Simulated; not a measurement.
Step 3 of the relaxation of Ga on the Ta site in epsilon TaN, charge 0: positions (Å) and forces (eV/Å). Method: PBE, PAW (plane waves to 420 eV). 4×4×4 Γ-centred k-points, no spin polarisation. The relaxation began from host sites. No random moves were made, so the site's symmetry is held.

```
72
Lattice="10.4545 0.0000 0.0000 -5.2273 9.0539 0.0000 0.0000 0.0000 8.7642" Properties=species:S:1:pos:R:3:forces:R:3 pbc="T T T"
Ga     0.0000     0.0000     0.0000    0.0000    0.0000    0.0000
Ta    -0.0003     3.0167     1.4642    0.0104    0.0040    0.0132
Ta     2.6127     1.5081     1.4642   -0.0018    0.0110    0.0132
N     -1.0185     1.7642     0.0000    0.1115   -0.1932    0.0000
N      2.0371     0.0000     0.0000   -0.2231    0.0000    0.0000
N      1.5856     2.7463     0.0000   -0.0030   -0.0053    0.0000
Ta     0.0000     0.0000     2.9793    0.0000    0.0000   -0.2234
Ta     0.0003     3.0239     4.3821    0.0127    0.0121    0.0000
Ta     2.6186     1.5122     4.3821    0.0041    0.0170    0.0000
N     -1.0250     1.7754     2.9191    0.0090   -0.0156   -0.0386
N      2.0500     0.0000     2.9191   -0.0181    0.0000   -0.0386
N      1.5928     2.7588     2.9286    0.0094    0.0163    0.0290
Ta     0.0000     0.0000     5.7850    0.0000    0.0000    0.2234
Ta    -0.0003     3.0167     7.3001    0.0104    0.0040   -0.0132
Ta     2.6127     1.5081     7.3001   -0.0018    0.0110   -0.0132
N     -1.0250     1.7754     5.8451    0.0090   -0.0156    0.0386
N      2.0500     0.0000     5.8451   -0.0181    0.0000    0.0386
N      1.5928     2.7588     5.8356    0.0094    0.0163   -0.0290
Ta    -2.6133     4.5264     0.0000    0.0019   -0.0033    0.0000
Ta    -2.6146     7.5458     1.4642   -0.0018   -0.0110    0.0132
Ta     0.0000     6.0359     1.4592    0.0000    0.0000   -0.0014
N     -3.6417     6.3076     0.0000   -0.0030    0.0053    0.0000
N     -0.5626     4.5278     0.0000   -0.0168   -0.0065    0.0000
N     -1.0248     7.2772     0.0000    0.0028    0.0178    0.0000
Ta    -2.6116     4.5234     2.9222   -0.0087    0.0151   -0.0159
Ta    -2.6087     7.5417     4.3821    0.0041   -0.0170    0.0000
Ta     0.0000     6.0359     4.3821    0.0000    0.0000    0.0000
N     -3.6345     6.2951     2.9286    0.0094   -0.0163    0.0290
N     -0.5626     4.5291     2.9209   -0.0059   -0.0068    0.0061
N     -1.0236     7.2766     2.9209   -0.0029    0.0085    0.0061
Ta    -2.6116     4.5234     5.8420   -0.0087    0.0151    0.0159
Ta    -2.6146     7.5458     7.3001   -0.0018   -0.0110   -0.0132
Ta     0.0000     6.0359     7.3050    0.0000    0.0000    0.0014
N     -3.6345     6.2951     5.8356    0.0094   -0.0163   -0.0290
N     -0.5626     4.5291     5.8433   -0.0059   -0.0068   -0.0061
N     -1.0236     7.2766     5.8433   -0.0029    0.0085   -0.0061
Ta     5.2266     0.0000     0.0000   -0.0038    0.0000    0.0000
Ta     5.2273     3.0180     1.4592    0.0000    0.0000   -0.0014
Ta     7.8421     1.5086     1.4642   -0.0087   -0.0071    0.0132
N      4.2025     1.7767     0.0000    0.0028   -0.0178    0.0000
N      7.2834     0.0000     0.0000    0.0061    0.0000    0.0000
N      6.8146     2.7511     0.0000    0.0140    0.0113    0.0000
Ta     5.2232     0.0000     2.9222    0.0175    0.0000   -0.0159
Ta     5.2273     3.0180     4.3821    0.0000    0.0000    0.0000
Ta     7.8357     1.5117     4.3821   -0.0168   -0.0049    0.0000
N      4.2036     1.7773     2.9209   -0.0029   -0.0085    0.0061
N      7.2690     0.0000     2.9286   -0.0189    0.0000    0.0290
N      6.8135     2.7518     2.9209    0.0088    0.0017    0.0061
Ta     5.2232     0.0000     5.8420    0.0175    0.0000    0.0159
Ta     5.2273     3.0180     7.3050    0.0000    0.0000    0.0014
Ta     7.8421     1.5086     7.3001   -0.0087   -0.0071   -0.0132
N      4.2036     1.7773     5.8433   -0.0029   -0.0085   -0.0061
N      7.2690     0.0000     5.8356   -0.0189    0.0000   -0.0290
N      6.8135     2.7518     5.8433    0.0088    0.0017   -0.0061
Ta     2.6140     4.5275     0.0000    0.0019    0.0033    0.0000
Ta     2.6148     7.5453     1.4642   -0.0087    0.0071    0.0132
Ta     5.2270     6.0372     1.4642    0.0104   -0.0040    0.0132
N      1.5874     6.3028     0.0000    0.0140   -0.0113    0.0000
N      4.6647     4.5261     0.0000   -0.0168    0.0065    0.0000
N      4.2087     7.2897     0.0000    0.1115    0.1932    0.0000
Ta     2.6157     4.5305     2.9222   -0.0087   -0.0151   -0.0159
Ta     2.6084     7.5422     4.3821   -0.0168    0.0049    0.0000
Ta     5.2275     6.0300     4.3821    0.0127   -0.0121    0.0000
N      1.5863     6.3021     2.9209    0.0088   -0.0017    0.0061
N      4.6647     4.5248     2.9209   -0.0059    0.0068    0.0061
N      4.2022     7.2785     2.9191    0.0090    0.0156   -0.0386
Ta     2.6157     4.5305     5.8420   -0.0087   -0.0151    0.0159
Ta     2.6148     7.5453     7.3001   -0.0087    0.0071   -0.0132
Ta     5.2270     6.0372     7.3001    0.0104   -0.0040   -0.0132
N      1.5863     6.3021     5.8433    0.0088   -0.0017   -0.0061
N      4.6647     4.5248     5.8433   -0.0059    0.0068   -0.0061
N      4.2022     7.2785     5.8451    0.0090    0.0156    0.0386
```

The cell's energy here lies 0.012 eV above the relaxed end, reached after 6 steps.
